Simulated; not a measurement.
Ni, response to strain

The parent structure is Ni in the fcc (Cu type) structure (space group Fm-3m, No. 225; a = 3.521 Å; ferromagnetic; relaxed with 0.1 eV smearing). Axes: x, y, z lie along the cube axes.

Strains are applied to the cell and any free atomic positions relax; under biaxial strain the out-of-plane vector relaxes too.

The values are results of PBE/PAW, no spin-orbit coupling, not measurements.

Notes on the quantities. energy relative to the base: free energy F; pressure: mean of the normal stresses, compression positive.

```tsv
change	energy relative to the base	volume per atom	pressure
base	0 meV/atom	10.91 Å³	0.0 GPa
biaxial strain +0.90 %, plane normal [001], relaxed out of plane	+1.3 meV/atom	10.99 Å³	-1.4 GPa
biaxial strain −4.53 %, plane normal [110], relaxed out of plane	+56 meV/atom	10.41 Å³	11.9 GPa
biaxial strain −1.90 %, plane normal [110], relaxed out of plane	+9.7 meV/atom	10.66 Å³	5.0 GPa
biaxial strain −1.77 %, plane normal [111], relaxed out of plane	+9.5 meV/atom	10.64 Å³	5.5 GPa
isotropic strain −5.54 %	+0.231 eV/atom	9.20 Å³	51.1 GPa
isotropic strain +1.14 %	+7.5 meV/atom	11.29 Å³	-6.2 GPa
uniaxial strain ε_xx = +1.19 %	+1.3 meV/atom	11.04 Å³	-2.3 GPa
uniaxial strain ε_zz = +0.99 %	+0.9 meV/atom	11.02 Å³	-1.9 GPa
tensor shear ε_xz = −2.71 %	+13 meV/atom	10.90 Å³	0.7 GPa
```

Other magnetic orders, which the real material may have, were not ruled out. Stability against distortions was not tested.
